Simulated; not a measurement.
Output of an unnamed-code run (abridged):

```
WARN the atoms were moved onto the symmetric positions of the space group found under crystal.symmetry.tolerance 1.0e-5 (fractional …
WARN dft: RAYON_NUM_THREADS=1 ignored (pool sized by the plan → 1); use --threads N
Pseudopotentials: kind: paw
Pseudopotential: As, paw, valence charge 15
Pseudopotential: Ga, paw, valence charge 13
Crystal: 8 atoms, lattice volume = 456.496 Å³
Basis set: ecut = 420 eV, 8961 PW (Γ), exchange–correlation on 80×54×270 points (8 copies of the dense FFT grid, shifted against one another)
Bands: 68, of which v1, the nominal top of the filled ones, is band 56 counted from 1 (55 counted from 0)
Symmetry: 4 space group operations
Space group: Pmn21 (ITA 31), of the structure as read, at distance tolerance 7.7e-5 Å
k-points: 6 of 15 (time reversal used)
PAW frozen core: As, regenerated for the run's functional, and the local potential with it
PAW frozen core: Ga, regenerated for the run's functional, and the local potential with it
Initial density: superposition of atomic densities (neutral atoms: chi_scale 0, normalization atom), corrected by the library's trained network
Initial wavefunctions: pseudopotential atomic-orbital guess
Eigensolver: davidson
Functional: x = pbesol(κ = 0.804, μ = 0.12345679012345678), c = pbesol(β = 0.046)
SCF iter   1: F=—  HF=-34224.160094 eV  |F-HF|=—  |Δ(HF+E_count)|=         —  Δρ=1.73e-3  dr2=2.45e-2  ethr=1.77e-3  ⟨swp⟩=6.7  Hψ=1521  notcnv=0  defer=5
all-band conjugate gradients solve this SCF's bands
preconditioner: auto → Resta (q_TF=auto, 2.159 Å⁻¹)
SCF iter   2: F=—  HF=-34224.152407 eV  |F-HF|=—  |Δ(HF+E_count)|=   7.69e-3  Δρ=9.27e-4  dr2=4.27e-3  ethr=2.19e-5  ⟨swp⟩=2.7  Hψ=741  notcnv=0  defer=33
SCF iter   3: F=—  HF=-34224.153587 eV  |F-HF|=—  |Δ(HF+E_count)|=   1.18e-3  Δρ=3.36e-4  dr2=8.58e-4  ethr=3.81e-6  ⟨swp⟩=2.0  Hψ=690  notcnv=0  defer=33
SCF iter   4: F=—  HF=-34224.153593 eV  |F-HF|=—  |Δ(HF+E_count)|=   5.77e-6  Δρ=1.23e-4  dr2=9.87e-5  ethr=7.67e-7  ⟨swp⟩=2.0  Hψ=669  notcnv=0  defer=33
SCF iter   5: F=—  HF=-34224.153693 eV  |F-HF|=—  |Δ(HF+E_count)|=   1.00e-4  Δρ=4.11e-5  dr2=2.85e-5  ethr=8.81e-8  ⟨swp⟩=2.3  Hψ=596  notcnv=0  defer=33
SCF iter   6: F=—  HF=-34224.153695 eV  |F-HF|=—  |Δ(HF+E_count)|=   1.70e-6  Δρ=2.11e-5  dr2=5.50e-6  ethr=2.54e-8  ⟨swp⟩=2.0  Hψ=428  notcnv=0  defer=33
SCF iter   7: F=—  HF=-34224.153697 eV  |F-HF|=—  |Δ(HF+E_count)|=   1.61e-6  Δρ=9.36e-6  dr2=3.75e-7  ethr=4.91e-9  ⟨swp⟩=2.0  Hψ=521  notcnv=0  defer=33
SCF iter   8: F=-34224.153697 eV  HF=-34224.153697 eV  |F-HF|=5.95e-8  |Δ(HF+E_count)|=   2.59e-7  Δρ=3.09e-6  dr2=3.69e-8  ethr=8.93e-11  ⟨swp⟩=14.0  Hψ=2070  notcnv=0
SCF 1 converged in 8 iterations: F = -34224.153697 eV  dr2 = 3.69e-8
SCF converged after 8 iterations
Free energy (F): -34224.153697 eV
Harris-Foulkes:  -34224.153697 eV  (|F-HF|=5.95e-8)
Internal energy: -34224.153697 eV  (E = F + TS)
E sigma→0 (E₀):  -34224.153697 eV
Entropy (-TS):   -0.000000 eV (-0.000 meV/atom)
Fermi energy:    0.540450 eV
--- Per-component energies (eV) ---
  E_band       = -2110.559050
  E_kinetic    = 870.670263
  E_local      = -77388.216001  (includes V_loc(G=0)·N_el)
  E_nonlocal   = -972.678778
  E_hartree    = 38318.758221
  E_xc         = -585.086079
  E_vxc        = -544.030221  (∫ρ·V_xc dr)
  E_paw        = -14965.838301  (= ΣΔE_a)
  E_vpaw       = -713.795757  (= ΣTr[D̂ρ^β])
  E_aug_tail   = -0.000463  (compensation charges beyond the density's cutoff)
  E_ewald      = 20490.919814
  E_core_change = 7.317626  (= ΣΔE_core)
  E_smearing   = -0.000000  (= −TS)
  E_closure    = 0.000000  (closes the sum)
  Σ components = -34224.153697   (vs F -34224.153697, Δ=0.00e0)
--- Forces (eV/Å), atoms counted from 1 ---
  atom   1  As     0.17588372     0.00000000    -1.04343921
  atom   2  As     0.58932081     0.00000000    -0.58181734
  atom   3  As     0.58932081     0.00000000     0.58181734
  atom   4  As     0.17588372     0.00000000     1.04343921
  atom   5  Ga     0.07104466    -0.00000000    -0.00117092
  atom   6  Ga    -0.83629129     0.00000000     1.23063425
  atom   7  Ga    -0.83629129     0.00000000    -1.23063425
  atom   8  Ga     0.07104466    -0.00000000     0.00117092
  max |Σ_I F_I| component: 8.42e-5 eV/Å
--- Stress (GPa, compression-positive) ---
       -0.896714       0.000000       0.000000
        0.000000      -0.793804       0.000000
        0.000000       0.000000       0.015342
  P = ⅓ Tr σ = -0.5584 GPa (-5.584 kbar)
  The stress holds the Pulay correction. Without it, at fixed plane waves, as pw.x and ABINIT print it: P = -0.5702 GPa
--- Band table (eV; the first three rows and the last of 6) ---
  k-point 0: bands = ["-34.9154", "-34.9147", "-34.9109", "-34.9104", "-34.9025", "-34.9023", "-34.8964", "-34.8958", "-34.8918", "-34.8916", "-34.4434", "-34.4434", "-34.4380", "-34.4380", "-34.3745", "-34.3745", "-34.3528", "-34.3527", "-34.3384", [...]
  k-point 1: bands = ["-34.9153", "-34.9147", "-34.9107", "-34.9103", "-34.9025", "-34.9024", "-34.8965", "-34.8960", "-34.8915", "-34.8913", "-34.4431", "-34.4431", "-34.4382", "-34.4382", "-34.3745", "-34.3745", "-34.3529", "-34.3529", "-34.3382", [...]
  k-point 2: bands = ["-34.9149", "-34.9147", "-34.9105", "-34.9103", "-34.9027", "-34.9026", "-34.8965", "-34.8964", "-34.8910", "-34.8909", "-34.4427", "-34.4427", "-34.4384", "-34.4384", "-34.3744", "-34.3744", "-34.3530", "-34.3530", "-34.3379", [...]
  k-point 5: bands = ["-34.9148", "-34.9147", "-34.9104", "-34.9104", "-34.9026", "-34.9026", "-34.8965", "-34.8964", "-34.8909", "-34.8909", "-34.4427", "-34.4427", "-34.4384", "-34.4384", "-34.3744", "-34.3744", "-34.3530", "-34.3530", "-34.3379", [...]
```

The structure:

```xyz
8
Lattice="5.6783 0.0000 0.0000 0.0000 4.0151 0.0000 0.0000 0.0000 20.0227" Properties=species:S:1:pos:R:3 pbc="T T T"
As     1.4196     1.0038     7.0000
As     4.2587     3.0113     9.0076
As     1.4196     1.0038    11.0152
As     4.2587     3.0113    13.0227
Ga     0.0000     1.0038     9.0076
Ga     2.8391     3.0113     7.0000
Ga     0.0000     1.0038    13.0227
Ga     2.8391     3.0113    11.0152
```

What input produced this log?

Other spellings and defaults could give the same log, and not every line can be read from it. The input that was run (DFT, PBEsol, plane waves, default PAW files made with PBE):

Unnamed-code input:
```yaml
# GaAs
crystal:
  lattice:
    - [5.678250, 0.000000, 0.000000]
    - [0.000000, 4.015129, 0.000000]
    - [0.000000, 0.000000, 20.022718]
  atoms:
    - { symbol: As, position: [0.250000, 0.250000, 0.349603] }
    - { symbol: As, position: [0.750000, 0.750000, 0.449869] }
    - { symbol: As, position: [0.250000, 0.250000, 0.550135] }
    - { symbol: As, position: [0.750000, 0.750000, 0.650397] }
    - { symbol: Ga, position: [0.000000, 0.250000, 0.449869] }
    - { symbol: Ga, position: [0.500000, 0.750000, 0.349603] }
    - { symbol: Ga, position: [0.000000, 0.250000, 0.650397] }
    - { symbol: Ga, position: [0.500000, 0.750000, 0.550135] }
basis:
  ecutwfc: 420.0 eV
kpoints:
  mp_grid:
    grid: [3, 5, 1]
hamiltonian:
  xc: pbesol
  pseudopotentials:
    kind: paw
scf:
  occupations:
    method: fermi_dirac
    width: 0.02 eV
output:
  forces: true
  eigenvalues: true
  stress: true
```

The starting cell has typed, rounded lattice constants, without a prior relaxation at this level. The slab is cut from that crystal, and its faces are unrelaxed. Its lattice was rescaled by up to half a per cent. Spin polarisation is off, though cut faces can carry moments; a gap of a slab can lie between surface states. Forces in this geometry exceed 1 eV/Å. Another mesh or the band path of this cell gives a smaller gap, so this value is not converged in the mesh.

The unnamed code is a quantum-chemistry and plane-wave program.
